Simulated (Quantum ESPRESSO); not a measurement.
## A self-consistent single point of LaCuS₂ (P2_1/c, 16 atoms in the cell) with Quantum ESPRESSO

Method of the run: PBEsol, GBRV 1.5 ultrasoft (PBESOL) pseudopotentials (plane waves; Quantum ESPRESSO).

This input was run:

```fortran
&CONTROL
    calculation = 'scf'
    prefix = 'run'
    outdir = './tmp/'
    pseudo_dir = './'
    verbosity = 'high'
    tprnfor = .true.
    tstress = .true.
/
&SYSTEM
    ibrav = 0
    nat = 16
    ntyp = 3
    ecutwfc = 50
    ecutrho = 400
    occupations = 'fixed'
    nbnd = 92
/
&ELECTRONS
    conv_thr = 1e-10
    mixing_beta = 0.7
/
ATOMIC_SPECIES
La   138.9055  la_pbesol_v1.uspp.F.UPF
Cu    63.5460  cu_pbesol_v1.2.uspp.F.UPF
S     32.0600  s_pbesol_v1.4.uspp.F.UPF
ATOMIC_POSITIONS {crystal}
La    0.1887200000    0.0531400000    0.8001000000
La    0.8112800000    0.9468600000    0.1999000000
La    0.8112800000    0.5531400000    0.6999000000
La    0.1887200000    0.4468600000    0.3001000000
Cu    0.5695000000    0.3359000000    0.0464100000
Cu    0.4305000000    0.6641000000    0.9535900000
Cu    0.4305000000    0.8359000000    0.4535900000
Cu    0.5695000000    0.1641000000    0.5464100000
S     0.9067100000    0.2740400000    0.0010200000
S     0.0932900000    0.7259600000    0.9989800000
S     0.0932900000    0.7740400000    0.4989800000
S     0.9067100000    0.2259600000    0.5010200000
S     0.5864600000    0.8837800000    0.7759800000
S     0.4135400000    0.1162200000    0.2240200000
S     0.4135400000    0.3837800000    0.7240200000
S     0.5864600000    0.6162200000    0.2759800000
K_POINTS {automatic}
2 2 2  0 0 0
CELL_PARAMETERS {angstrom}
   6.6046290000     0.0000000000     0.0000000000
   0.0000000000     7.3114680000     0.0000000000
  -0.9590580000     0.0000000000     6.8846370000
```

Output, abridged:

```
     Message from routine setup:
     using ibrav=0 with symmetry is DISCOURAGED, use correct ibrav instead
     G-vector sticks info
     --------------------
     sticks:   dense  smooth     PW     G-vecs:    dense   smooth      PW
     Sum        5489    2743    773               303215   107099   16039

     bravais-lattice index     =            0
     lattice parameter (alat)  =      12.4809  a.u.
     unit-cell volume          =    2243.5237 (a.u.)^3
     number of atoms/cell      =           16
     number of atomic types    =            3
     number of electrons       =       168.00
     number of Kohn-Sham states=           92
     kinetic-energy cutoff     =      50.0000  Ry
     charge density cutoff     =     400.0000  Ry
     scf convergence threshold =      1.0E-10
     mixing beta               =       0.7000
     number of iterations used =            8  plain     mixing
     Exchange-correlation= SLA  PW   PSX  PSC
                           (   1   4  10   8   0   0   0)

     crystal axes: (cart. coord. in units of alat)
               a(1) = (   1.000000   0.000000   0.000000 )
               a(2) = (   0.000000   1.107022   0.000000 )
               a(3) = (  -0.145210   0.000000   1.042396 )

     reciprocal axes: (cart. coord. in units 2 pi/alat)
               b(1) = (  1.000000 -0.000000  0.139304 )
               b(2) = (  0.000000  0.903325 -0.000000 )
               b(3) = (  0.000000  0.000000  0.959329 )

     ./la_pbesol_v1.uspp.F.UPF
     Pseudo is Ultrasoft + core correction, Zval = 11.0
     Using radial grid of  995 points,  8 beta functions with:
     Q(r) pseudized with  8 coefficients,  rinner =    1.700   1.700   1.700
                                                       1.700   1.700   1.700
                                                       1.700

     ./cu_pbesol_v1.2.uspp.F.UPF
     Pseudo is Ultrasoft + core correction, Zval = 19.0
   [... lines left out ...]
        14        S      tau(  14) = (  0.4135400  0.1162200  0.2240200  )
        15        S      tau(  15) = (  0.4135400  0.3837800  0.7240200  )
        16        S      tau(  16) = (  0.5864600  0.6162200  0.2759800  )

     number of k points=     8
                       cart. coord. in units 2pi/alat
        k(    1) = (   0.0000000   0.0000000   0.0000000), wk =   0.2500000
        k(    2) = (   0.0000000   0.0000000  -0.4796643), wk =   0.2500000
        k(    3) = (   0.0000000  -0.4516623   0.0000000), wk =   0.2500000
        k(    4) = (   0.0000000  -0.4516623  -0.4796643), wk =   0.2500000
        k(    5) = (  -0.5000000   0.0000000  -0.0696520), wk =   0.2500000
        k(    6) = (  -0.5000000   0.0000000  -0.5493163), wk =   0.2500000
        k(    7) = (  -0.5000000  -0.4516623  -0.0696520), wk =   0.2500000
        k(    8) = (  -0.5000000  -0.4516623  -0.5493163), wk =   0.2500000

     Dense  grid:   303215 G-vectors     FFT dimensions: (  80,  90,  90)

     Smooth grid:   107099 G-vectors     FFT dimensions: (  60,  64,  60)

     Initial potential from superposition of free atoms

     starting charge     163.8822, renormalised to     168.0000

     negative rho (up, down):  3.137E-01 0.000E+00
     Self-consistent Calculation

     iteration #  1     ecut=    50.00 Ry     beta= 0.70
     Davidson diagonalization with overlap

---- Real-time Memory Report at c_bands before calling an iterative solver
          2733 MiB given to the printing process from OS
           388 MiB allocation reported by mallinfo(arena+hblkhd)
------------------
     ethr =  1.00E-02,  avg # of iterations =  2.1

     Threshold (ethr) on eigenvalues was too large:
     Diagonalizing with lowered threshold

     Davidson diagonalization with overlap

---- Real-time Memory Report at c_bands before calling an iterative solver
          2993 MiB given to the printing process from OS
           418 MiB allocation reported by mallinfo(arena+hblkhd)
------------------
     ethr =  9.87E-04,  avg # of iterations =  2.0

     negative rho (up, down):  2.792E-01 0.000E+00

     total energy              =   -2215.90496125 Ry
     estimated scf accuracy    <       1.50502378 Ry

     iteration #  2     ecut=    50.00 Ry     beta= 0.70
     Davidson diagonalization with overlap

   [... lines left out ...]
     estimated scf accuracy    <       1.34538909 Ry

   [... 23 blocks of this kind left out ...]

     iteration # 27     ecut=    50.00 Ry     beta= 0.70
     Davidson diagonalization with overlap

---- Real-time Memory Report at c_bands before calling an iterative solver
          3033 MiB given to the printing process from OS
           446 MiB allocation reported by mallinfo(arena+hblkhd)
------------------
     ethr =  1.08E-11,  avg # of iterations =  4.8

     negative rho (up, down):  2.146E-01 0.000E+00

     total energy              =   -2216.64786279 Ry
     estimated scf accuracy    <          3.3E-09 Ry

     iteration # 28     ecut=    50.00 Ry     beta= 0.70
     Davidson diagonalization with overlap

---- Real-time Memory Report at c_bands before calling an iterative solver
          3033 MiB given to the printing process from OS
           446 MiB allocation reported by mallinfo(arena+hblkhd)
------------------
     ethr =  1.94E-12,  avg # of iterations =  5.6

     negative rho (up, down):  2.146E-01 0.000E+00
     End of self-consistent calculation

          k = 0.0000 0.0000 0.0000 ( 13379 PWs)   bands (ev):

  -101.5683-101.5683-101.5666-101.5666 -59.1858 -59.1857 -59.1779 -59.1778
   -59.1484 -59.1484 -59.1368 -59.1368 -59.0699 -59.0697 -59.0686 -59.0684
   -22.2490 -22.2258 -22.2170 -22.2142  -6.5512  -6.4542  -6.4159  -6.1371
    -6.0809  -6.0661  -6.0533  -5.9847  -5.9751  -5.9463  -5.9436  -5.8815
    -3.1598  -2.3813  -2.3003  -2.2961  -1.9445  -1.6179  -1.4620  -1.4225
     4.1264   4.5839   5.4084   5.4946   5.6033   5.7564   5.8916   6.2323
     6.2335   6.3576   6.4265   6.5347   6.6004   6.7044   6.7060   6.7071
     6.7987   6.8581   6.8708   7.0379   7.2047   7.4229   7.4475   7.7598
     7.8322   7.8336   7.9407   8.0349   8.0677   8.2572   8.3284   8.3301
     8.3339   8.4013   8.6474   8.7458   8.7830   8.8239   8.8999   8.9557
     9.2819   9.3811   9.7607   9.9726  11.1163  12.1348  12.2493  12.2564
    12.3727  12.4397  12.5060  12.5756

     occupation numbers
     1.0000   1.0000   1.0000   1.0000   1.0000   1.0000   1.0000   1.0000
     1.0000   1.0000   1.0000   1.0000   1.0000   1.0000   1.0000   1.0000
     1.0000   1.0000   1.0000   1.0000   1.0000   1.0000   1.0000   1.0000
     1.0000   1.0000   1.0000   1.0000   1.0000   1.0000   1.0000   1.0000
     1.0000   1.0000   1.0000   1.0000   1.0000   1.0000   1.0000   1.0000
     1.0000   1.0000   1.0000   1.0000   1.0000   1.0000   1.0000   1.0000
     1.0000   1.0000   1.0000   1.0000   1.0000   1.0000   1.0000   1.0000
     1.0000   1.0000   1.0000   1.0000   1.0000   1.0000   1.0000   1.0000
     1.0000   1.0000   1.0000   1.0000   1.0000   1.0000   1.0000   1.0000
     1.0000   1.0000   1.0000   1.0000   1.0000   1.0000   1.0000   1.0000
     1.0000   1.0000   1.0000   1.0000   0.0000   0.0000   0.0000   0.0000
     0.0000   0.0000   0.0000   0.0000

          k = 0.0000 0.0000-0.4797 ( 13364 PWs)   bands (ev):

  -101.5683-101.5683-101.5666-101.5666 -59.1857 -59.1857 -59.1778 -59.1778
   -59.1484 -59.1484 -59.1368 -59.1368 -59.0698 -59.0698 -59.0685 -59.0685
   -22.2361 -22.2361 -22.2169 -22.2169  -6.3889  -6.3889  -6.3331  -6.3331
   [... lines left out ...]
     highest occupied, lowest unoccupied level (ev):     9.9726   11.1163
!    total energy              =   -2216.64786279 Ry
   [... lines left out ...]
     atom    5 type  2   force =     0.00145501   -0.00131915   -0.00134086
     atom    6 type  2   force =    -0.00145501    0.00131915    0.00134086
     atom    7 type  2   force =    -0.00145501   -0.00131915    0.00134086
     atom    8 type  2   force =     0.00145501    0.00131915   -0.00134086
     atom    9 type  3   force =    -0.00081863    0.00022491    0.00050675
     atom   10 type  3   force =     0.00081863   -0.00022491   -0.00050675
     atom   11 type  3   force =     0.00081863    0.00022491   -0.00050675
     atom   12 type  3   force =    -0.00081863   -0.00022491    0.00050675
     atom   13 type  3   force =    -0.00176621   -0.00315148    0.00033278
     atom   14 type  3   force =     0.00176621    0.00315148   -0.00033278
     atom   15 type  3   force =     0.00176621   -0.00315148   -0.00033278
     atom   16 type  3   force =    -0.00176621    0.00315148    0.00033278

     Total force =     0.010101     Total SCF correction =     0.000027

     negative rho (up, down):  2.146E-01 0.000E+00
          total   stress  (Ry/bohr**3)                   (kbar)     P=      -36.36
  -0.00024865   0.00000000   0.00000671          -36.58        0.00        0.99
   0.00000000  -0.00025249   0.00000000            0.00      -37.14        0.00
   0.00000671   0.00000000  -0.00024038            0.99        0.00      -35.36

   JOB DONE.
```

The run converged in 28 iterations.

The starting cell comes from a database of computed structures (which also holds hypothetical and non-ambient phases and stackings), without a prior relaxation at this level. Its lattice was rescaled by a random factor within 2.5 % of one. With a pressure of about -4 GPa the cell is away from its equilibrium volume at this level.

Cost on one core of a shared machine: roughly 20 min.
